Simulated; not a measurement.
**A computed series for IrO2: alloy series**

Consider IrO2 in the rutile structure (space group P4_2/mnm, No. 136; a = 4.5293 Å, c = 3.1798 Å).

The other end (x = 1) is IrSe$_{2}$ in the rutile structure (space group P4_2/mnm, No. 136; a hypothetical phase, not in the database extracts checked): 21.22 Å³/atom, gap zero; this end may not be an ambient phase.

Se replaces a fraction x of O; each row is one arrangement (x, atoms in the cell, starting space group or random), fully relaxed.

Level of theory: PBE, no spin-orbit coupling.

Notes on the quantities. mixing energy: to 0.01 eV only: unlike meshes or grids; against an end that may be hypothetical.

```json
[
 {"change": "base", "mixing energy": "–", "volume per atom": "10.87 Å³"},
 {"change": "x(Se) = 0.375, 12 atoms, Cm", "mixing energy": "+0.27 eV/atom", "volume per atom": "13.93 Å³"},
 {"change": "x(Se) = 0.75, 12 atoms, Pc", "mixing energy": "+0.05 eV/atom", "volume per atom": "17.84 Å³"},
 {"change": "x(Se) = 0.875, 12 atoms, Pmm2", "mixing energy": "+0.06 eV/atom", "volume per atom": "19.68 Å³"}
]
```

Each cell is one ordered arrangement of few atoms, which overstates ordering effects compared with a random alloy. Spin-orbit coupling, missing from the scalar runs, can matter with Ir. Stability against distortions was not tested. No Hubbard U is applied, and correlation can decide whether such a compound is a metal. The final runs are not spin-polarised. IrSe2 and Ir4Se7O have a high density of states at the Fermi level and may be magnetic at this level.
